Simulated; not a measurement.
Levels about the highest filled one of amorphous Zn48O30N12 (90 atoms in a cell of 1208 Å³, 5.20 g/cm³; zone centre alone, so wide bands show as single levels with stretches between that a denser mesh fills), at the geometry that PBE relaxed, where it gives 1.3 GPa on a denser mesh. The participation number counts the atoms over which a state spreads; weights are charges in smoothed Voronoi cells. The levels come from a single point, so bond lengths are those of that geometry. Method of the levels: PBE, scalar-relativistic without spin-orbit coupling. Sampling: the zone centre alone; Fermi-Dirac width 0.02 eV; no spin polarisation. The 0.40 eV between the highest filled and the lowest empty level is a spacing of levels in this cell at the zone centre alone, and no safe band gap: the filled level at -1.21 eV is as widely spread and as rich in Zn as the empty ones, which suggests that it belongs to the conduction band.

It comes from a melt-quench run on a machine-learned potential (CHGNet), relaxed afterwards by DFT. O and N atoms were pushed apart under 1.9 Å during the dynamics, to hinder bonds among them. The hot cell started wider than the set density and was brought back towards it in steps. It is the lowest in DFT energy of 4 quenches. It is a model cell: composition and starting density were chosen by hand, and all elements were melted together. No dispersion term was used. Its final density is the set one, 5.20 g/cm³. The simulated quench (nominally 400 K/ps over its main leg) is rapid and tends to freeze in more defects than a deposited or slowly cooled glass has. Values belong to this one cell and scatter from quench to quench. The volume was held where the preparation left it and the shape relaxed, at a PBE pressure of 1.3 GPa. Stress components on the final sampling reach 1.4 GPa. On a 2×2×2 Γ-centred mesh force components of up to 0.25 eV/Å stay, since the relaxation ran on the zone centre alone.

```tsv
E - E(highest filled), eV	filling	participation number	largest on	weight Zn	weight N	weight O
-1.21	filled	58.8	N, 4 neighbours	0.53	0.19	0.28
-1.12	filled	19.7	N, 4 neighbours	0.32	0.48	0.21
-1.06	filled	18.4	N, 4 neighbours	0.30	0.47	0.23
-0.98	filled	13.2	N, 4 neighbours	0.32	0.53	0.15
-0.38	filled	21.6	N, 6 neighbours	0.42	0.38	0.19
-0.32	filled	18.4	N, 6 neighbours	0.43	0.36	0.21
0.00	filled	7.6	N, 4 neighbours	0.33	0.53	0.14
0.40	empty	37.5	Zn, 3 neighbours	0.58	0.16	0.26
1.01	empty	44.8	Zn, 3 neighbours	0.51	0.19	0.29
1.03	empty	41.5	Zn, 2 neighbours	0.54	0.19	0.26
1.20	empty	56.2	Zn, 3 neighbours	0.54	0.17	0.29
1.44	empty	54.2	Zn, 4 neighbours	0.52	0.19	0.29
1.55	empty	39.4	Zn, 4 neighbours	0.60	0.14	0.26
1.65	empty	50.8	Zn, 4 neighbours	0.54	0.18	0.28
```

Most localised among these is the filled level at +0.00 eV, on a N atom, which has 4 neighbours (N 1.50 Å, Zn 1.93 Å, Zn 1.98 Å, Zn 1.99 Å).
